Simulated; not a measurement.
Functionals compared on the (001) surface of tetragonal CuAl2 in its 1x1 cell (cut with top plane 2 Cu, bottom plane 2 Cu), outermost plane spacing 1.22 Å in the ideal cut (one of several cuts of this face), with 2 Cu a cell over the bulk's ratio, in the program (plane waves, PAW). The structure was relaxed with PBE; the other rows are single points on it. Cutoff 420 eV (500 eV for r2SCAN).

Slab: 26 atoms, Al16Cu10, 9.8 Å thick at the start (thin: gaps and levels are the slab's own); k 6x6x1, smearing 0.1 eV, dipole-corrected; all atoms relaxed; symmetry of the start imposed; no spin, no spin-orbit, no U. These notes are the PBE run's.

```json
[
 {"functional": "PBE", "work function of the top face (eV)": "4.36", "rough cost of the single point": "–"},
 {"functional": "LDA", "work function of the top face (eV)": "4.66", "rough cost of the single point": "about 2.6 core-minutes (a rough figure)"},
 {"functional": "PBEsol", "work function of the top face (eV)": "4.44", "rough cost of the single point": "very roughly 2.6 core-minutes"},
 {"functional": "RPBE", "work function of the top face (eV)": "4.21", "rough cost of the single point": "very roughly 2.6 core-minutes"},
 {"functional": "r2SCAN", "work function of the top face (eV)": "4.35", "rough cost of the single point": "around 5 core-minutes (rough)"}
]
```

The program is a first-principles code.
